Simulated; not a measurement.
```
CELL_PARAMETERS angstrom
     -5.42183    -0.01258    -6.72771
      5.41479    -0.01016    -6.72224
      5.41641    -7.23229    -0.01098
ATOMIC_POSITIONS crystal
  Ge 0.92349 0.48953 0.11717
  Ge 0.63944 0.79514 0.63010
  Ge 0.11944 0.29146 0.63224
  Ge 0.42196 0.00082 0.11182
  Ge 0.34441 0.25452 0.39842
  Ge 0.10485 0.45369 0.87337
  Ge 0.60584 0.98415 0.86192
  Ge 0.82526 0.76365 0.37749
  Ge 0.28949 0.62816 0.37500
  Ge 0.98845 0.93613 0.87337
  Ge 0.50108 0.40856 0.88362
  Ge 0.78465 0.13075 0.37261
  Ge 0.96040 0.10627 0.12541
  Ge 0.75822 0.31347 0.62323
  Ge 0.26083 0.82619 0.61827
  Ge 0.45859 0.61915 0.12488
  Pt 0.08074 0.17042 0.40965
  Pt 0.78448 0.43211 0.84011
  Pt 0.28233 0.95159 0.83909
  Pt 0.58048 0.66524 0.41387
  Pt 0.17060 0.58440 0.08877
  Pt 0.95793 0.80755 0.66116
  Ni 0.48529 0.31217 0.65766
  Ni 0.67299 0.08018 0.09178
  Pt 0.93576 0.79669 0.15339
  Ni 0.66759 0.07864 0.59306
  Pt 0.17656 0.56864 0.59856
  Pt 0.44489 0.27588 0.15924
  Pt 0.30510 0.97082 0.33307
  Ni 0.08326 0.16874 0.91322
  Pt 0.58448 0.67577 0.90855
  Pt 0.80113 0.45951 0.33990
```

The mixing enthalpy is taken against the end members in the MnP type type (which need not be the stable form of every end member), relaxed in the same cell and mesh.

The numbers are results of PBE (plane waves to 420 eV, PAW), not measurements. Scalar-relativistic, without spin–orbit coupling; the runs are not spin-polarised. Its k-point mesh 5×5×5, Fermi–Dirac width 0.05 eV.

Q: Give the composition and order of this alloy cell, and its volume, bond lengths and mixing enthalpy.

A: A 32-atom cell of (Ni,Pt)Ge started in the MnP type structure, site fractions Ni 0.250, Pt 0.750, short-range order 0.00 among the nearest mixed sites of the first mixed sublattice (0 is random, a negative value favours unlike neighbours), space group P1 at the end, its cell strongly distorted: the axis along z is stretched to about 6.72 Å, against 5.85 Å in NiGe and 6.17 Å in PtGe, while the orthorhombic axes stay nearly at right angles. The mixing enthalpy is that of this distorted cell.
```
Property                                                                                           Value
----------------------------------------------------------  --------------------------------------------
volume per atom                                                                                 16.47 Å³
Ge–Pt bonds (within 1.22 times the sum of covalent radii)   2.610 Å on average, from 2.475 to 2.893 (72)
Ge–Ni bonds (within 1.22 times the sum of covalent radii)   2.479 Å on average, from 2.387 to 2.616 (23)
mixing enthalpy per site of the mixed sublattice                                                  52 meV
departure of the mean lattice parameter from Vegard's line                                        +0.9 %
```
